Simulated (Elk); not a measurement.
Elk 10.2.4, DFT, PBE, all-electron FP-LAPW, Elk's shipped species files: a series of growing systems, each on 32 threads, 1 BLAS thread.

| Item | Value |
|---|---|
| task | ground state |
| xctype | 20 |
| swidth | 0.004 Hartree |
| maxscl | 100 |
| mixtype | 3 (default) |
| mixsdb | 5 (default) |
| broydpm | [0.4, 0.15] (default) |
| rgkmax | 7 (default) |
| empty states an atom (nempty) | 4 (default) |
| epspot (Hartree) | 1e-06 (default) |
| epsengy (Hartree) | 0.0001 (default) |

Hardware: Intel Xeon 6 (Granite Rapids), 96 cores on 1 socket, 2 hardware threads a core, 3 L3 cache groups, 3 NUMA nodes.

Each time is the median wall time of two to five repeats, run one at a time on the otherwise empty machine; start-up is included. Unless noted, each process is bound to its own block of adjacent cores. The build: conda-forge: no MPI, OpenMP (GNU), OpenBLAS with its own threads, FFTW; another build can shift the numbers. Scratch files lie in a memory file system.

Measured:

```json
[
 {"system": "fcc Cu, atoms displaced, 1 atom", "ngridk": "8×8×8", "k-points after symmetry": "29", "largest matrix size": "57", "valence states": "13", "self-consistent loops": "16", "wall time": "0.771 s", "peak memory": "0.19 GiB"},
 {"system": "fcc Cu, atoms displaced, 2 atoms", "ngridk": "4×8×8", "k-points after symmetry": "132", "largest matrix size": "115", "valence states": "25", "self-consistent loops": "17", "wall time": "2.34 s", "peak memory": "0.19 GiB"},
 {"system": "fcc Cu, atoms displaced, 4 atoms", "ngridk": "4×4×8", "k-points after symmetry": "128", "largest matrix size": "230", "valence states": "50", "self-consistent loops": "21", "wall time": "5.92 s", "peak memory": "0.22 GiB"},
 {"system": "fcc Cu, atoms displaced (Cu8), 8 atoms", "ngridk": "4×4×4", "k-points after symmetry": "64", "largest matrix size": "467", "valence states": "100", "self-consistent loops": "27", "wall time": "13.0 s", "peak memory": "0.56 GiB"}
]
```

Still to run:

| system | ngridk | k-points after symmetry | largest matrix size | valence states |
|---|---|---|---|---|
| fcc Cu, atoms displaced (Cu12), 12 atoms | 4×4×4 | 64 | 687 | 150 |
| fcc Cu, atoms displaced (Cu16), 16 atoms | 2×4×4 | 32 | 887 | 200 |

Problem. Estimate the wall time of the remaining systems.

Solution. The two largest measured give a power of ln(13.0/5.92) / ln(8/4) = 1.13 in the count of atoms; the table sets what it predicts beside the runs.

```csv
system,time by that power,self-consistent loops,wall time,peak memory
"fcc Cu, atoms displaced (Cu12), 12 atoms",21 s,27,29.9 s,1.1 GiB
"fcc Cu, atoms displaced (Cu16), 16 atoms",28 s,31,38.6 s,1.6 GiB
```

From the smallest system to the largest the time grows as the power 1.4 of the count of atoms; from step to step the powers are 1.6, 1.3, 1.1, 2.1, 0.9.
